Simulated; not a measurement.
Start from KNbO3 (space group P4mm, No. 99).

```
KNbO3
1.0
    3.99203     0.00000     0.00000
    0.00000     3.99203     0.00000
    0.00000     0.00000     4.22854
Nb K O
1 1 3
Direct
  0.50000   0.50000   0.45902
  0.00000   0.00000   0.94140
  0.50000   0.50000   0.89232
  0.50000   0.00000   0.40663
  0.00000   0.50000   0.40663
```

Cartesian axes are those of the cell as printed.

Computed with Kohn–Sham DFT with the PBE functional, run with PAW and 420 eV plane waves, spin-orbit coupling left out, earlier PAW set.

Strains are applied to the cell and any free atomic positions relax.

One change was made to it. Results:

The energy grows by 0.7 meV/atom; the band gap drops by 0.02 eV, from 1.60 eV to 1.58 eV; the smallest direct gap decreases by 0.04 eV, from 2.48 eV to 2.44 eV.

Q: Name the change that was made.
A) uniaxial strain ε_yy = +0.73 %
B) tensor shear ε_xy = −1.14 %
C) isotropic strain −0.28 %
D) isotropic strain +5.01 %

A: A, uniaxial strain ε_yy = +0.73 %. For comparison, the smallest direct gap in the other runs: isotropic strain +5.01 % gives 2.10 eV; isotropic strain −0.28 % gives 2.50 eV; tensor shear ε_xy = −1.14 % gives 2.38 eV.

Gaps are read on the SCF mesh and a high-symmetry path. No phonon test of stability was made. This is not the structure that KNbO3 has at room temperature and ambient pressure.
